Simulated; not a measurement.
The starting structures come from a database of crystals and need not be the phases stable at ambient conditions.

**Evanescent states of CdCl₂ (R-3m, not sure to be the ambient phase, 3 atoms a cell, 25.2 Å³ an atom) along the normal of (100)**

The numbers are results of PBEsol (plane waves, PAW), not measurements.

The gap is the functional's own, uncorrected, and κ follows it; spin-orbit coupling is left out.

Energies count from the valence-band top; κ is the least over a 8×2 mesh across the current.

```json
[
 {"E (eV)": "0.08", "κ (1/Å)": "0.158", "where": "off Γ"},
 {"E (eV)": "0.24", "κ (1/Å)": "0.211", "where": "off Γ"},
 {"E (eV)": "0.40", "κ (1/Å)": "0.248", "where": "off Γ"},
 {"E (eV)": "0.56", "κ (1/Å)": "0.273", "where": "off Γ"},
 {"E (eV)": "0.72", "κ (1/Å)": "0.290", "where": "off Γ"},
 {"E (eV)": "0.88", "κ (1/Å)": "…", "where": "off Γ"},
 {"E (eV)": "1.04", "κ (1/Å)": "…", "where": "off Γ"},
 {"E (eV)": "1.20", "κ (1/Å)": "…", "where": "Γ"},
 {"E (eV)": "1.36", "κ (1/Å)": "…", "where": "Γ"},
 {"E (eV)": "1.52", "κ (1/Å)": "…", "where": "Γ"},
 {"E (eV)": "1.68", "κ (1/Å)": "…", "where": "Γ"},
 {"E (eV)": "1.84", "κ (1/Å)": "…", "where": "Γ"},
 {"E (eV)": "2.00", "κ (1/Å)": "…", "where": "Γ"},
 {"E (eV)": "2.16", "κ (1/Å)": "…", "where": "Γ"},
 {"E (eV)": "2.32", "κ (1/Å)": "…", "where": "Γ"},
 {"E (eV)": "2.48", "κ (1/Å)": "…", "where": "Γ"},
 {"E (eV)": "2.64", "κ (1/Å)": "0.223", "where": "Γ"},
 {"E (eV)": "2.80", "κ (1/Å)": "0.200", "where": "Γ"},
 {"E (eV)": "2.96", "κ (1/Å)": "0.170", "where": "Γ"},
 {"E (eV)": "3.12", "κ (1/Å)": "0.129", "where": "Γ"},
 {"E (eV)": "3.28", "κ (1/Å)": "0.056", "where": "Γ"}
]
```

Task: What belongs in the gaps?

Result: 
- 0.88, κ (1/Å): 0.303
- 1.04, κ (1/Å): 0.313
- 1.20, κ (1/Å): 0.308
- 1.36, κ (1/Å): 0.305
- 1.52, κ (1/Å): 0.301
- 1.68, κ (1/Å): 0.296
- 1.84, κ (1/Å): 0.289
- 2.00, κ (1/Å): 0.281
- 2.16, κ (1/Å): 0.270
- 2.32, κ (1/Å): 0.257
- 2.48, κ (1/Å): 0.242
